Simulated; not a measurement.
Troubleshooting the program: a failed run on V3Si (Pm-3n, 8 atoms in the cell). The aim is a self-consistent single point with DFT, PBE, plane waves, default PAW files.

Cell that was meant: a = 4.6837 Å, b = 4.6837 Å, c = 4.6837 Å, α = 90.00°, β = 90.00°, γ = 90.00°.

Part of the input:

Input:
```yaml
  spin_polarized: true
scf:
  occupations: { method: methfessel_paxton, width: 0.272 eV }
  max_iter: 4
output:
  forces: true
  eigenvalues: true
```

Output, abridged:

```
SCF iter   1: F=—  HF=-18748.036306 eV  |F-HF|=—  |Δ(HF+E_count)|=         —  Δρ=1.30e-1 (↑1.30e-1 ↓7.90e-2)  dr2=3.94e0  dr2_m=9.78e0  M=4.378 μB ∫|m|=4.588 μB  β_m=0.30  ethr=3.10e-3  ⟨swp⟩=5.1  Hψ=3798  notcnv=0
all-band conjugate gradients solve this SCF's bands
preconditioner: auto → Kerker (q_TF=auto, 2.649 Å⁻¹)
   [... lines left out ...]
SCF iter   3: F=—  HF=-18748.766424 eV  |F-HF|=—  |Δ(HF+E_count)|=   3.71e-1  S|Δr|=    0.00e0  Δρ=6.15e-2 (↑5.57e-2 ↓6.15e-2)  dr2=3.12e-1  dr2_m=3.17e0  M=3.480 μB ∫|m|=3.667 μB  β_m=0.30  ethr=1.58e-3  ⟨swp⟩=5.8  Hψ=7154  notcnv=0
SCF iter   4: F=—  HF=-18749.139487 eV  |F-HF|=—  |Δ(HF+E_count)|=   3.73e-1  S|Δr|=    0.00e0  Δρ=4.93e-2 (↑4.93e-2 ↓4.32e-2)  dr2=3.84e-2  dr2_m=2.01e0  M=3.037 μB ∫|m|=3.208 μB  β_m=0.30  ethr=3.63e-4  ⟨swp⟩=5.8  Hψ=7093  notcnv=0
Error: did not converge after 4 iterations: magnetization_residual = 2.01e0 (threshold 1.00e-7), under the density mixer `msr1`, which `scf.mixing.algorithm: auto` chose by the deck's other keys (type `scf.mixing.algorithm: msr1` to keep it); raise `scf.max_iter`, which need not help a stalled SCF, or adjust the mixing (`scf.mixing`) or, under a smearing, its width (`scf.occupations.width`, in either direction: another width is another result); this SCF holds its density and magnetisation to the symmetry operations that it keeps, and cannot end on a state that breaks one of them: if the state sought breaks one, re-run with `crystal.symmetry.detect: false`, without [...]
```

### Question
Diagnose the run.

### Answer
The fault is an iteration limit that is too low. The loop is cut before its threshold is met, so whatever is printed at the end is not self-consistent. To fix it, raise the limit, or leave it to the default. The run ended unconverged after 4 iterations.

An input that runs soundly differs in these lines (not the only fix; some lines may just follow from the change or write a value another way):
```diff
-  max_iter: 4
```

With that input, the run converged in 16 iterations: free energy E − TS (on the zero of these files) -18749.8130 eV; Fermi level (on the code's own zero) 15.99 eV; pressure 2.30 GPa; size of the cell's spin moment 0.00 μB (DFT, PBE, plane waves, default PAW files).

On the sound input: the starting cell comes from a database of computed structures (which also holds hypothetical and non-ambient phases and stackings), without a prior relaxation at this level. The starting moments vanished: the run ended non-magnetic, which need not be the lowest state. The program warned that a starting moment was not kept. The program's pressure includes its estimate of the finite-basis (Pulay) stress.
